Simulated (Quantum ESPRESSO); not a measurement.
## A short convergence ladder for CsCl (Pm-3m, 2 atoms in the cell)

```yaml
crystal:
  lattice:
    - [4.14060, 0.00000, 0.00000]
    - [0.00000, 4.14060, 0.00000]
    - [0.00000, 0.00000, 4.14060]
  atoms:
    - { symbol: Cs, position: [0.00000, 0.00000, 0.00000] }
    - { symbol: Cl, position: [0.50000, 0.50000, 0.50000] }
```

Base method: PBE, PSlibrary ultrasoft (PBE) pseudopotentials (plane waves; Quantum ESPRESSO).

Base settings: ecutwfc = 50 Ry; ecutrho = 350 Ry; occupations = smearing; smearing = fermi-dirac; degauss = 0.00147 Ry; potentials = {Cs: Cs.pbe-spn-rrkjus_psl.1.0.0.UPF, Cl: Cl.pbe-nl-rrkjus_psl.1.0.0.UPF}; K_POINTS = automatic 3 3 3 0 0 0; conv_thr = 1e-10 Ry.

**The force threshold of a relaxation**

On CsCl (P4mm, 2 atoms in the cell): one atom moved by 0.15 angstrom.

In this ladder: calculation = relax; tprnfor = default; tstress = default.

The mesh stays at the base's, so the ladder's end is converged at best in this setting alone.

Only quantities that move along the ladder and can be compared are tabulated; the gap is left out on so coarse a mesh.

| forc_conv_thr | free energy less the last step's (meV/atom) | largest force left (eV/Å) | relaxation steps |
|---|---|---|---|
| 0.0078 Ry/bohr | 4.30 | 0.1154 | 0 |
| 0.0039 Ry/bohr | 2.77 | 0.0923 | 4 |
| 0.0019 Ry/bohr | 0.00 | 0.0002 | 8 |
| 0.00078 Ry/bohr | 0.00 | 0.0001 | 8 |
| 0.00019 Ry/bohr | 0.00 | 0.0001 | 8 |
| 3.9e-05 Ry/bohr | 0.00 | 0.0001 | 8 |

Coarsest forc_conv_thr that holds the largest force left within 0.01 eV/Å of the last step, with all finer ones: 0.0019 Ry/bohr; the step before is off by 0.092 eV/Å.

Coarsest forc_conv_thr that holds the free energy within 0.5 meV/atom of the last step, with all finer ones: 0.0019 Ry/bohr; the step before is off by 2.8 meV/atom.

On the base run: the starting cell has typed, rounded lattice constants, without a prior relaxation at this level. Its lattice was rescaled by up to half a per cent.
